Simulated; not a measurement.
Starting geometry of a relaxation of a model of amorphous Zr23O44 on rock-salt TiN (111), as a machine-learned potential (CHGNet) left it. It is a model cell: composition and starting density were chosen by hand.

```
Ti36Zr23N36O44
1.0
    9.00904     0.00000     0.00000
    0.00000    10.40274     0.00000
    0.00000     0.00000    18.27817
N Ti Zr O
36 36 23 44
Direct
  0.16312   0.08227   0.02570
  0.00095   0.33139   0.03044
  0.17742   0.58555   0.01464
  0.00338   0.83668   0.00907
  0.49930   0.08368   0.02689
  0.33124   0.33477   0.02116
  0.50810   0.56555   0.01086
  0.33461   0.82968   0.02546
  0.82930   0.08082   0.01686
  0.67265   0.33158   0.02102
  0.82865   0.58343   0.01125
  0.66748   0.84148   0.01358
  0.00127   0.99392   0.15398
  0.16949   0.24678   0.15399
  0.00197   0.50025   0.15214
  0.16890   0.74410   0.15120
  0.33589   0.99737   0.15304
  0.50207   0.24685   0.15273
  0.33776   0.49638   0.15292
  0.50574   0.74491   0.15119
  0.67045   0.99543   0.15288
  0.83393   0.24732   0.15463
  0.66985   0.49828   0.15256
  0.83655   0.74411   0.14961
  0.16728   0.41299   0.28533
  0.00218   0.15774   0.28766
  0.17247   0.90868   0.28828
  0.00427   0.65760   0.28993
  0.50595   0.40879   0.28765
  0.33908   0.15922   0.28728
  0.50626   0.90926   0.28564
  0.34015   0.66376   0.28577
  0.83940   0.40914   0.29080
  0.67317   0.16169   0.28863
  0.83990   0.90807   0.28802
  0.67320   0.66296   0.28878
  0.99908   0.17045   0.08594
  0.16386   0.41366   0.08262
  0.00275   0.66241   0.08281
  0.17098   0.91609   0.08701
  0.33125   0.16699   0.07830
  0.50279   0.41105   0.08182
  0.34319   0.66004   0.08387
  0.49852   0.91185   0.08387
  0.66848   0.17042   0.08670
  0.83875   0.41443   0.08292
  0.66298   0.66153   0.08061
  0.83527   0.91451   0.08671
  0.16964   0.07659   0.21895
  0.00110   0.32945   0.21864
  0.16944   0.58013   0.21727
  0.00406   0.82590   0.21924
  0.50414   0.07866   0.21766
  0.33749   0.32865   0.21711
  0.50577   0.57910   0.21763
  0.33733   0.82847   0.21809
  0.83702   0.07677   0.21964
  0.67078   0.32957   0.21997
  0.83729   0.57924   0.21879
  0.67241   0.82694   0.21757
  0.00420   0.98770   0.35212
  0.16840   0.24691   0.34262
  0.00514   0.49157   0.35489
  0.17234   0.73853   0.35056
  0.34675   0.99110   0.34986
  0.50210   0.23593   0.34896
  0.33598   0.49611   0.34196
  0.50376   0.74710   0.35104
  0.67167   0.99592   0.34629
  0.84772   0.23756   0.35258
  0.67339   0.49732   0.34597
  0.84505   0.74457   0.35255
  0.64612   0.02501   0.94982
  0.44042   0.95836   0.65634
  0.35462   0.48224   0.49764
  0.31270   0.47836   0.93986
  0.50101   0.64473   0.79446
  0.90280   0.58982   0.79233
  0.19861   0.87420   0.50334
  0.27186   0.66141   0.64998
  0.69120   0.63216   0.50541
  0.69172   0.47008   0.93924
  0.01285   0.03142   0.94553
  0.97397   0.42792   0.61196
  0.03821   0.30643   0.81076
  0.57872   0.28951   0.59757
  0.19464   0.20927   0.49816
  0.78875   0.04687   0.78230
  0.46427   0.26903   0.80425
  0.70284   0.98024   0.50674
  0.04662   0.07153   0.64709
  0.19346   0.75738   0.94696
  0.87948   0.78101   0.63726
  0.82575   0.75431   0.94373
  0.15805   0.85273   0.77779
  0.56607   0.08065   0.58048
  0.80863   0.92930   0.87522
  0.23298   0.00035   0.70696
  0.14512   0.44378   0.86777
  0.83324   0.06253   0.42602
  0.94569   0.15425   0.86303
  0.07749   0.24812   0.59408
  0.55312   0.49893   0.55893
  0.54258   0.27812   0.70400
  0.88779   0.98395   0.58582
  0.49978   0.44427   0.85628
  0.52827   0.06199   0.42223
  0.25211   0.24108   0.79044
  0.19456   0.51679   0.58412
  0.51048   0.57814   0.42507
  0.33173   0.32759   0.41757
  0.76817   0.67916   0.72013
  0.34253   0.66906   0.87112
  0.34193   0.82271   0.42258
  0.19339   0.56585   0.42182
  0.02855   0.82655   0.42695
  0.79149   0.33020   0.58762
  0.87125   0.59845   0.57953
  0.95601   0.91627   0.72703
  0.92467   0.17350   0.72219
  0.00915   0.71830   0.85958
  0.98685   0.43869   0.72111
  0.17542   0.93179   0.87693
  0.37205   0.29934   0.55040
  0.37777   0.79772   0.73781
  0.70027   0.64732   0.86083
  0.02877   0.30228   0.42656
  0.09103   0.78549   0.59126
  0.84104   0.42415   0.84807
  0.18004   0.05460   0.42654
  0.62531   0.97508   0.71778
  0.61091   0.13527   0.84694
  0.69682   0.80132   0.57091
  0.82845   0.57310   0.42368
  0.09490   0.68131   0.72274
  0.41361   0.55034   0.71065
  0.22989   0.04043   0.56674
  0.67545   0.81472   0.43182
  0.37850   0.80902   0.58874
```

Computed with PBE, scalar-relativistic without spin-orbit coupling (plane waves to 420 eV, PAW). Sampling: a 2×2×1 Γ-centred mesh; Fermi-Dirac width 0.1 eV; no spin polarisation. The cell may change along c alone.

Cut-offs for bonds: N-N 1.70 Å, N-Ti 2.42 Å, N-Zr 2.48 Å, N-O 1.64 Å, Ti-Ti 3.12 Å, Ti-Zr 3.27 Å, Ti-O 2.46 Å, Zr-Zr 3.41 Å, Zr-O 2.76 Å, O-O 1.58 Å. Two cations that share two anions don't count as bonded, nor two that share one unless they lie closer than Ti-Ti 3.04 Å, Ti-Zr 3.18 Å, Zr-Zr 3.32 Å.

What does the relaxation do?

The energy falls by 12 meV/atom in 10 steps, and the largest force component goes from 1.06 to 0.028 eV/Å. Self-consistency was reached. The volume changes by -1.5 %, to 1688.1 Å³ (the energy change holds a step of up to some meV/atom where a fresh plane-wave basis is taken at the new cell). Stress components of up to 2.8 GPa stay. Mean coordination at one set of cut-offs (metal atoms count anions alone where O, N, F or Cl are present; crystal and film together): N 5.50 to 5.50, Ti 5.89 to 5.92, Zr 5.78 to 5.78, O 3.34 to 3.36.

Which 12 atoms move most, and how (Å, apart from the cell's own change and a common shift)?


```json
[
 {"atom": "O138", "dx": "-0.02", "dy": "0.13", "dz": "-0.10"},
 {"atom": "O105", "dx": "0.07", "dy": "0.01", "dz": "-0.12"},
 {"atom": "O107", "dx": "-0.10", "dy": "0.09", "dz": "-0.04"},
 {"atom": "O130", "dx": "-0.04", "dy": "0.10", "dz": "-0.08"},
 {"atom": "O104", "dx": "0.07", "dy": "-0.11", "dz": "0.02"},
 {"atom": "Zr79", "dx": "-0.10", "dy": "0.05", "dz": "-0.02"},
 {"atom": "O108", "dx": "0.01", "dy": "-0.09", "dz": "0.06"},
 {"atom": "O117", "dx": "-0.02", "dy": "0.06", "dz": "-0.09"},
 {"atom": "O127", "dx": "-0.05", "dy": "0.09", "dz": "-0.02"},
 {"atom": "Zr73", "dx": "0.10", "dy": "-0.02", "dz": "0.03"},
 {"atom": "O102", "dx": "-0.09", "dy": "-0.01", "dz": "-0.05"},
 {"atom": "O112", "dx": "0.09", "dy": "-0.02", "dz": "-0.04"}
]
```
